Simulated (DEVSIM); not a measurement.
Structure: abrupt In0.49Ga0.51P p-n junction, at 300 K.

```csv
layer (left to right),material,thickness (μm),Nd (cm⁻³),Na (cm⁻³),τn (s),τp (s)
1,In0.49Ga0.51P,15.0,-,1.8e17,4.4e-9,4.4e-9
2,In0.49Ga0.51P,0.380,1.8e16,-,4.4e-9,4.4e-9
```

Left contact: ohmic. Right contact: ohmic. Voltage is applied to the left contact. Recombination: SRH at mid-gap, Auger. Mobility is constant in doping.

This is a model device: material constants are rounded textbook-type values typed into the input, and sizes, dopings and lifetimes were drawn at random. Values at 300 K.

| parameter | In0.49Ga0.51P |
|---|---|
| gap (eV) | 1.89 |
| affinity (eV) | 4 |
| permittivity | 11.8 |
| Nc (cm⁻³) | 9e17 |
| Nv (cm⁻³) | 1.3e19 |
| μn (cm²/Vs) | 1500 |
| μp (cm²/Vs) | 80 |
| Cn (cm⁶/s) | 3e-30 |
| Cp (cm⁶/s) | 3e-30 |

Simulated with DEVSIM: 1D drift-diffusion, Boltzmann statistics, complete ionisation; no tunnelling, impact ionisation, image-force lowering or self-heating.

The thickness of layer 2 was swept, all else fixed.

```
thickness of layer 2 (μm)  dark forward voltage at 100 A/cm² (V)  dark forward voltage at 1 A/cm² (V)  largest field in the device at zero bias (V/cm)
-------------------------  -------------------------------------  -----------------------------------  -----------------------------------------------
0.076                                                      1.603                                1.397                                           160000
0.13                                                       1.632                                1.425                                           120000
0.23                                                       1.651                                1.457                                            96000
0.38                                                       1.665                                1.475                                            90000
0.65                                                         ___                                  ___                                            90000
1.1                                                        1.681                                1.494                                            90000
1.9                                                        1.685                                1.497                                            90000
```

Task: What belongs in the gaps?

Result: 
- 0.65, dark forward voltage at 100 A/cm² (V): 1.675
- 0.65, dark forward voltage at 1 A/cm² (V): 1.487
